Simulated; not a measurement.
Take BiOF (space group P4/nmm, No. 129; a = 3.7367 Å, c = 6.1627 Å) as the base.

The values are results of an electronic-structure code, PBEsol, PAW, cutoff 420 eV, no SOC, not measurements.

One change was made to it. Results:

The band gap grows by 0.61 eV (3.17 eV → 3.78 eV); the lattice parameter a decreases by 21.7 pm (373.7 pm → 352.0 pm); the electron mass becomes 0.69 mₑ along k, 0.44 mₑ across (at Z) (base: 0.89 mₑ along k, 0.41 mₑ across (at Z)); the gap character becomes indirect, Z–R (55 % along) → Z (base: direct at Z).

Question: Which change produced these results?
A) pressure 15 GPa
B) pressure 30 GPa
C) pressure −2 GPa

Answer: B, pressure 30 GPa. For comparison, the band gap in the other runs: pressure 15 GPa gives 3.54 eV; pressure −2 GPa gives 3.11 eV.

Spin-orbit coupling, missing from the scalar runs, can matter with Bi. Load acts through the strain it causes; cell and atoms are relaxed under it. Masses are band curvatures over ±0.01 Å⁻¹ around the edge. Along k means along the line from Γ to the band edge. Stability against distortions was not tested. Competing high-pressure phases were not computed.
